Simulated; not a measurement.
Antifluorite K2S, treated with dielectric-dependent PBE hybrid (plane waves, PAW).

Settings: plane-wave cutoff 460 eV, 6×6×6 k mesh, Fermi–Dirac smearing 0.01 eV, exact-exchange fraction 0.323 as found, scalar-relativistic PAW data made under PBE.

The cell has the measured lattice: a = b = c = 7.3910 Å, α = β = γ = 90.00°.

**Question.** Predict the band gap and smallest direct gap on the k points sampled.

**Answer.** 
- band gap: 4.51 eV (on the SCF k mesh) (indirect)
- smallest direct gap on the k points sampled: 4.70 eV

Note: cell and atoms aren't relaxed at this level.

The computed numbers hold no vibrational or temperature effects.

The result took about 2.8 core-minutes (a rough figure).

The program is a first-principles code.
